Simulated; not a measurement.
This concerns the strain energy of Be, cell A over cell B. The value is E(A) − E(B), in meV per atom.

A: Be (hcp, P6₃/mmc), 2 atoms in the cell, strained: lattice held at the given values, k-point mesh 23×23×13 on the run's own vectors.
```
CELL_PARAMETERS angstrom
      2.26478     0.00000     0.00000
     -1.13239     1.96136     0.00000
      0.00000     0.00000     3.64558
ATOMIC_POSITIONS crystal
  Be 0.33333 0.66667 0.75000
  Be 0.66667 0.33333 0.25000
```

B: Be (hcp, P6₃/mmc), 2 atoms in the cell, strained: lattice held at the given values, k-point mesh 23×23×13 on the run's own vectors.
```
Be
1.0
    2.26478     0.00000     0.00000
   -1.13239     1.96136     0.00000
    0.00000     0.00000     3.57410
Be
2
Cartesian
  0.00000   1.30757   2.68058
  1.13239   0.65379   0.89352
```

All numbers come from an electronic-structure code, plane waves with PAW, its PAW set soft_1, cutoff 420 eV, 500 eV for r2SCAN. The structures are at rest with PBE, within the held lattices; other levels are single points on them. Neutral cells; Fermi-Dirac smearing of at most 0.10 eV in the solids, energies taken to zero width. The lattices are those relaxed with PBE or held as stated, so at other levels the solids can be strained, which adds to the spread. A dispersion term (D3(BJ), or D4 for r2SCAN) was computed beside these levels and is taken off wherever the name lacks it. Static lattices, no vibrational contributions.

### Question
What value does PBE give?

### Answer
5 meV/atom for A less B, so Be (hcp, P6₃/mmc) (B) lies lower.

### Question
List the value at the remaining levels and say how far they part.

### Answer
```json
[
 {"Functional": "r2SCAN", "value (meV/atom)": "5", "less PBE": "0"}
]
```

The levels shown span only 0 meV/atom, too little to tell them apart.
